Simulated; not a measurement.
## orthorhombic CsPbBr3: the defect Yb_Pb

Calculation: PBE, PAW (plane waves to 420 eV). A supercell of 80 sites (2×1×2 repeats of a cell of 20 atoms) was used; the energies come from a 1×2×1 shifted sampling of its zone. Site at the start: the Pb site. Finite-size correction: monopole term and site-potential alignment. Dielectric constants: PBE linear response of the host. Host gap at this level: 2.12 eV. A cell of this size leaves errors of a few tenths of an eV.  Spin–orbit coupling is left out, which matters for these heavy elements, and no Hubbard U is applied to the open shells. Each state is the lowest found from its start.

Charges with a result: +2, +1, 0, −1. Others weren't obtained, and one of them could lie lower, also by skipping a charge.

```csv
charge,moment (μB),point group,largest move off a lattice site (Å),image correction with alignment (eV),above the lowest spin state (eV)
+2†,fractional,–,0.23,0.08,0.00
+1*,fractional,–,0.21,–,0.00
0,not spin-polarised,Ci,0.15,0.00,0.00
0,0.0,Ci,0.15,0.00,0.00
−1†,1.0,–,0.15,0.00,0.00
```

* At this level the carrier isn't localised at the defect: at charge +1 holes occupy the valence band. Such a state is shallow or no state of the defect, and this cell gives it no level.

† Not settled in this cell, so no level is given: charge +2: fractional moment, a level filled in part, level within 0.1 eV of a band edge or past it; charge −1: carriers not clearly localised, level within 0.1 eV of a band edge or past it.

Point groups are those of the whole cell at tolerances of 0.03 and 0.1 Å ("near" where only the looser one holds); none is given for unsettled states.

Starting moments that weren't kept: charge +2 began with 2 μB and ended with 0.5; charge 0 began with 2 μB and ended with 0.0.

Flagged in the runs: a host whose relaxation on this sampling wasn't shown to rest, a strain field that reaches the edge of the cell.

All states together cost around 13 core-hours (rough).
